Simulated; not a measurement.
**A self-consistent single point of W (Im-3m, 1 atom in the cell) with the unnamed code**

Computed with PBE, PAW files (plane waves; the unnamed code).

Input:

Unnamed-code input:
```yaml
crystal:
  lattice:
    - [-1.570418, 1.570418, 1.570418]
    - [1.570418, -1.570418, 1.570418]
    - [1.570418, 1.570418, -1.570418]
  atoms:
    - { symbol: W, position: [0.000000, 0.000000, 0.000000] }
kpoints:
  mp_grid: { grid: [15, 15, 15], shift: [0.5, 0.5, 0.5] }
hamiltonian:
  xc: pbe
  pseudopotentials: { paw: { folder: ./paw }, kind: paw }
scf:
  occupations: { method: fermi_dirac, width: 0.1 eV }
output:
  forces: true
  eigenvalues: true
  stress: true
```

Output (repeated stretches shortened):

```
WARN basis.ecutwfc = 420 eV, the default
Pseudopotentials: kind: paw
Pseudopotential: W, paw, valence charge 14
Crystal: 1 atoms, lattice volume = 15.492 Å³
Basis set: ecut = 420 eV, 321 PW (Γ), exchange–correlation on 40×40×40 points (8 copies of the dense FFT grid, shifted against one another)
Bands: 11, of which v1, the nominal top of the filled ones, is band 7 counted from 1 (6 counted from 0)
Symmetry: 48 space group operations
Space group: Im-3m (ITA 229), of the structure as read, at distance tolerance 2.5e-5 Å
k-points: 120 of 3375
Initial density: superposition of atomic densities (chi_scale 0.1, normalization cell)
Initial wavefunctions: pseudopotential atomic-orbital guess
Eigensolver: davidson
Functional: x = pbe(κ = 0.804, μ = 0.2195149727645171), c = pbe(β = 0.06672455060314922)
SCF iter   1: F=—  HF=-10386.088325 eV  |F-HF|=—  |Δ(HF+E_count)|=         —  Δρ=6.27e-2  dr2=5.10e-1  ethr=3.10e-3  ⟨swp⟩=5.0  Hψ=6901  notcnv=0
all-band conjugate gradients solve this SCF's bands
preconditioner: auto → none
SCF iter   2: F=—  HF=-10385.911836 eV  |F-HF|=—  |Δ(HF+E_count)|=   1.76e-1  Δρ=2.34e-2  dr2=3.61e-2  ethr=3.10e-3  ⟨swp⟩=2.8  Hψ=3151  notcnv=0  defer=3
SCF iter   3: F=—  HF=-10385.906110 eV  |F-HF|=—  |Δ(HF+E_count)|=   5.73e-3  Δρ=6.87e-3  dr2=2.23e-3  ethr=2.58e-4  ⟨swp⟩=2.9  Hψ=1905  notcnv=0  defer=3
SCF iter   4: F=—  HF=-10385.906023 eV  |F-HF|=—  |Δ(HF+E_count)|=   8.69e-5  Δρ=2.11e-4  dr2=1.57e-6  ethr=1.59e-5  ⟨swp⟩=1.0  Hψ=1317  notcnv=0  defer=3
SCF iter   5: F=—  HF=-10385.906026 eV  |F-HF|=—  |Δ(HF+E_count)|=   2.72e-6  Δρ=3.71e-5  dr2=7.77e-8  ethr=7.14e-10  ⟨swp⟩=6.2  Hψ=6490  notcnv=0
SCF iter   6: F=-10385.906026 eV  HF=-10385.906026 eV  |F-HF|=3.91e-10  |Δ(HF+E_count)|=   1.17e-8  Δρ=2.31e-6  dr2=5.34e-10  ethr=5.55e-10  ⟨swp⟩=2.0  Hψ=4347  notcnv=0
SCF 1 converged in 6 iterations: F = -10385.906026 eV  dr2 = 5.34e-10
SCF converged after 6 iterations
Free energy (F): -10385.906026 eV
Harris-Foulkes:  -10385.906026 eV  (|F-HF|=3.91e-10)
Internal energy: -10385.891956 eV  (E = F + TS)
E sigma→0 (E₀):  -10385.898991 eV
Entropy (-TS):   -0.014069 eV (-14.069 meV/atom)
Fermi energy:    23.047492 eV
--- Per-component energies (eV) ---
  E_band       = -76.198421
  E_kinetic    = 423.103521
  E_local      = -525.351400  (includes V_loc(G=0)·N_el)
  E_nonlocal   = -25.434166
  E_hartree    = 223.109739
  E_xc         = -268.226883
  E_vxc        = -232.030959  (∫ρ·V_xc dr)
  E_paw        = -8577.999645  (= ΣΔE_a)
  E_vpaw       = -162.705628  (= ΣTr[D̂ρ^β])
  E_aug_tail   = 0.000148  (compensation charges beyond the density's cutoff)
  E_ewald      = -1635.093270
  E_smearing   = -0.014069  (= −TS)
  E_closure    = 0.000000  (closes the sum)
  Σ components = -10385.906026   (vs F -10385.906026, Δ=0.00e0)
--- Forces (eV/Å), atoms counted from 1 ---
  atom   1  W      0.00000000     0.00000000     0.00000000
  max |Σ_I F_I| component: 1.09e-31 eV/Å
--- Stress (GPa, compression-positive) ---
       13.493602      -0.000000       0.000000
       -0.000000      13.493602      -0.000000
       -0.000000      -0.000000      13.493602
  P = ⅓ Tr σ = 13.4936 GPa (134.936 kbar)
  The stress holds the Pulay correction. Without it, at fixed plane waves, as pw.x and ABINIT print it: P = 13.3936 GPa
--- Band table (eV; the first three rows and the last of 120) ---
  k-point 0: bands = ["-51.0826", "-14.7308", "-14.6354", "-14.6354", "13.5715", "21.5754", "21.5754", "22.1137", "25.1737", "25.1737", "37.7624"]
  k-point 1: bands = ["-51.0648", "-14.9121", "-14.6878", "-14.6370", "14.1907", "21.1994", "21.3871", "22.8035", "24.7935", "25.2592", "38.1985"]
  k-point 2: bands = ["-51.0385", "-15.1624", "-14.7742", "-14.6395", "15.0917", "20.7112", "21.0975", "23.8511", "24.6341", "25.3891", "38.4654"]
  k-point 119: bands = ["-50.8324", "-15.5974", "-15.5974", "-15.5974", "16.9826", "16.9826", "28.3444", "28.3444", "28.3444", "31.4442", "31.4442"]
```

The run converged in 6 iterations.

The starting cell comes from a database of computed structures (which also holds hypothetical and non-ambient phases and stackings), without a prior relaxation at this level. Its lattice was rescaled by a random factor within 2.5 % of one. Spin-orbit coupling is off. Spin polarisation is off. With a pressure of about 13 GPa the cell is away from its equilibrium volume at this level. The unnamed code's pressure includes its estimate of the finite-basis (Pulay) stress.
